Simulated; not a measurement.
## A computed series for SiC: response to strain

The parent structure is SiC in the zinc blende structure (space group F-43m, No. 216; a = 4.356 Å). Axes: x, y, z lie along the cube axes.

Strains are applied to the cell and any free atomic positions relax.

Method: r2SCAN (PAW; 500 eV plane waves; spin-orbit coupling left out).

Notes on the quantities. pressure: mean of the normal stresses, compression positive.

| case | pressure | smallest direct gap | band gap |
|---|---|---|---|
| base | 0.00 GPa | 5.05 eV | 1.71 eV |
| uniaxial strain ε_zz = +0.50 % | -1.12 GPa | 5.04 eV | 1.69 eV |
| uniaxial strain ε_zz = +1.00 % | -2.23 GPa | 5.02 eV | 1.67 eV |
| uniaxial strain ε_zz = +1.50 % | -3.30 GPa | 5.01 eV | 1.64 eV |
| uniaxial strain ε_zz = +2.00 % | -4.36 GPa | 5.00 eV | 1.62 eV |
| uniaxial strain ε_zz = +2.50 % | [?] | [?] | [?] |
| uniaxial strain ε_zz = +3.00 % | -6.40 GPa | 4.98 eV | 1.57 eV |

Task: Some entries are withheld; estimate them.

Result: 
- uniaxial strain ε_zz = +2.50 %, pressure: -5.39 GPa
- uniaxial strain ε_zz = +2.50 %, smallest direct gap: 4.99 eV
- uniaxial strain ε_zz = +2.50 %, band gap: 1.60 eV

Whether these cells are dynamically stable was not tested.
